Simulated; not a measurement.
Defect migration in wurtzite GaN: N vacancy, charge state +3. Method: PBE, PAW (plane waves to 420 eV).

Cell of 192 host sites held at the relaxed PBE lattice; one k-point at (0.125, 0.250, 0.250); Fermi-Dirac width 0.01 eV, spin-restricted; finite-size errors left in. No zero-point or tunnelling terms. The charge state is imposed; whether it is stable for some Fermi level was not computed. Forms of the defect that were not tried may lie lower.

Barriers: single points on a 2×2×2 k-point mesh shifted by half a step along c at the bands' geometries.

A. one N atom jumps into the vacancy from a nearby N site; the atom moves 3.23 Å along (1.00, 1.00, 0.00) of the unit cell; the moving atom starts with neighbours Ga at 1.89, Ga at 1.98, Ga at 1.99, Ga at 2.02 Å and ends with Ga at 1.89, Ga at 1.98, Ga at 1.99, Ga at 2.02 Å; saddle order first order.
B. one N atom jumps into the vacancy from a nearby N site; the atom moves 3.25 Å along (-0.68, -0.34, 0.50) of the unit cell; the moving atom starts with neighbours Ga at 1.89, 2 Ga at 1.97, Ga at 2.04 Å and ends with Ga at 1.89, Ga at 1.97, 2 Ga at 2.01 Å; saddle order first order.

Put the candidates in order of forward barrier, lowest first, for PBE, PAW.

A (2.38 eV), B (2.64 eV)
